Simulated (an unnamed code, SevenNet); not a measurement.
For TaN (P-6m2, No. 187, 2 atoms in the cell; start mp-1459; a measured phase of this formula has another space group), the machine-learned potential SevenNet-0 (trained on PBE and PBE+U data) gives:

```
Quantity                          Value
------------------------------  -------
equilibrium lattice constant a  2.953 Å
lattice parameter c             2.900 Å
```

### Question
What does r²SCAN+rVV10 (plane waves, PAW; the unnamed code) give for the same quantities?

### Answer

- lattice constant a: 2.930 Å (shrinks by 0.8 %)
- lattice parameter c: 2.880 Å (shrinks by 0.7 %)

Changes are worked out from the printed values.

Unless a cell is named, each level is at its own relaxed cell (SevenNet-0 10.95, r²SCAN+rVV10 10.70 Å³/atom).

Levels without +SOC leave out spin–orbit coupling, which shifts energies and cells of such heavy elements.

Caveats: the relaxation could not lower the start's symmetry, so the cell can be a saddle point above a distorted one (SevenNet-0, r²SCAN+rVV10). The unnamed code's density-functional and Hartree–Fock values are scalar-relativistic unless marked +SOC, with PAW data made under PBE.

A start named mp-… is a Materials Project structure, which need not be a measured phase.
